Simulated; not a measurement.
Given:

```yaml
crystal:
  lattice:
    - [0.00000, 2.61483, 2.51337]
    - [2.61483, 0.00000, 2.51337]
    - [2.61483, 2.61483, 0.00000]
  atoms:
    - { symbol: S, position: [0.00000, 0.00000, 0.00000] }
    - { symbol: Mg, position: [0.50000, 0.50000, 0.50000] }
```

No spin polarisation.

Computed with PBE, scalar-relativistic without spin-orbit coupling. Settings: 11×11×11 k-points, 0.05 eV Fermi–Dirac smearing.

**Question.** What is the computed pressure (mean of the normal stresses, compression positive)?

**Answer.** 3.45 GPa.

**Question.** Estimate the band gap.

**Answer.** 2.66 eV.

**Question.** Predict the space group.

**Answer.** I4/mmm (No. 139).

The cells carry an imposed strain or load. No phonon test of stability was made. The cell was made from MgS in the rock salt structure (space group Fm-3m, No. 225) by this change: uniaxial strain ε_zz = −3.88 %.
